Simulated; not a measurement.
Given:

```
TiC
1.0
    3.09459     0.00000     0.00000
    0.00000     3.09459     0.00000
    1.54730    -1.54730     2.15650
Ti C
1 1
Direct
  0.00000   0.00000   0.00000
  0.50000   0.50000   0.00000
```

No spin polarisation.

All numbers come from PBE, PAW, 420 eV (no spin-orbit coupling). k-mesh 23×23×23 (Γ-centred); smearing 0.1 eV (Fermi–Dirac).

Question: Predict the mean in-plane stress (compression positive).

Answer: -5.4 GPa.

Question: Predict the band gap.

Answer: Zero.

The cells carry an imposed strain or load. Whether these cells are dynamically stable was not tested. All final runs are without spin polarisation. The cell was made from TiC in the rock salt structure (space group Fm-3m, No. 225) by this change: biaxial strain +1.00 %, plane normal [001], relaxed out of plane.
